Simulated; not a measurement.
**PbSe: response to strain**

Consider PbSe in the rock salt structure (space group Fm-3m, No. 225; a = 6.218 Å). Axes: x, y, z lie along the cube axes.

Strains are applied to the cell and any free atomic positions relax; under biaxial strain the out-of-plane vector relaxes too.

The values are results of PBE (PAW, no spin-orbit coupling), not measurements.

Candidates:
(a) biaxial strain +2.08 %, plane normal [111], relaxed out of plane
(b) biaxial strain −1.25 %, plane normal [111], relaxed out of plane
(c) biaxial strain +1.67 %, plane normal [111], relaxed out of plane

Notes on the quantities. energy relative to the base: free energy F.

Question: Order them by energy relative to the base, lowest first.

Answer: (b) biaxial strain −1.25 %, plane normal [111], relaxed out of plane (+2.1 meV/atom), (c) biaxial strain +1.67 %, plane normal [111], relaxed out of plane (+3.6 meV/atom), (a) biaxial strain +2.08 %, plane normal [111], relaxed out of plane (+5.5 meV/atom)

No phonon test of stability was made.
